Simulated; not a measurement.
The starting structures come from a database of crystals and need not be the phases stable at ambient conditions.

By PBEsol, the system below comes out a metal.

Crystal: MnIr (P4/mmm, not sure to be the ambient phase, 2 atoms a cell, 13.0 Å³ an atom, -12 GPa at this level); planes in its conventional cell. The ferromagnetic order is imposed.

Method: PBEsol (plane waves, PAW).

Ballistic conductance counts the channels of both spins, as a mean over 0.1 eV about the Fermi level; spin-orbit coupling is left out.

```csv
plane,area (Å²),G/A (10¹⁵ S/m²)
(001),7.1,1.3
(110),13.8,___
(100),9.8,___
```

Task: Complete the blanks.

Result: 
- (110), G/A (10¹⁵ S/m²): 1.6
- (100), G/A (10¹⁵ S/m²): 1.5
